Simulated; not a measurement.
## NbN, response to strain

Base system: NbN in the rock salt structure (space group Fm-3m, No. 225; relaxed with 0.1 eV smearing).

```xyz
2
Lattice="0.0000 2.2061 2.2061 2.2061 0.0000 2.2061 2.2061 2.2061 0.0000" Properties=species:S:1:pos:R:3 pbc="T T T"
N      0.0000     0.0000     0.0000
Nb     2.2061     2.2061     2.2061
```

Cartesian axes are those of the cell as printed.

Strains are applied to the cell and any free atomic positions relax.

Level of theory: r2SCAN, without spin-orbit coupling, earlier PAW set.

Candidates:
(a) isotropic strain −1.63 %
(b) uniaxial strain ε_yy = −1.57 %
(c) uniaxial strain ε_yy = +0.86 %

Notes on the quantities. energy relative to the base: free energy F.

Question: Order them by energy relative to the base, lowest first.

Answer: (c) uniaxial strain ε_yy = +0.86 % (+1.6 meV/atom), (b) uniaxial strain ε_yy = −1.57 % (+6.0 meV/atom), (a) isotropic strain −1.63 % (+27 meV/atom)

No phonon test of stability was made. All final runs are without spin polarisation.
